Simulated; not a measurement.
Adsorption energy and surface dipole of H on the 1x1 (0001) surface of Ti2AlC (cut with top plane Al), one in a 2x2 cell, started at the site 'top Al', worked from the runs' numbers; total energies count from the potentials' own zero.

All values below come from PBE (plane waves to 420 eV, PAW).

Slab: 37 atoms, 13.7 Å thick at the start under the adsorbate; k 5x5x1, smearing 0.1 eV, dipole-corrected; 16 atoms held, the rest relaxed; start symmetry kept, larger cells not searched; no spin, no spin-orbit, no U, no dispersion correction. At the end it is bonded to Al. In PBE it is, or lies within 0.03 eV of, the lowest of the starts that converged.

```tsv
quantity	value
slab with the adsorbate	-48486.270 eV
clean slab, same cell and mesh	-48470.461 eV
reference, ½ H2(g)	-15.872 eV
area of the cell	32.56 Å²
change of the step from the bottom to the top vacuum level	0.635 eV
```

### Question
What is the adsorption energy against this reference?

### Answer
E(slab + adsorbate) − E(slab) − E(reference) = 0.06 eV, so in this state the adsorbate is less stable than in the reference, at a coverage of 3.07 a nm².

### Question
What dipole does adsorption add to the slab along the outward normal (Helmholtz relation, ε₀ = 0.005526 e/(V·Å))?

### Answer
p = −ε₀·A·ΔV = -0.114 e·Å = -0.55 D; its negative end points to the vacuum, which raises the vacuum level.
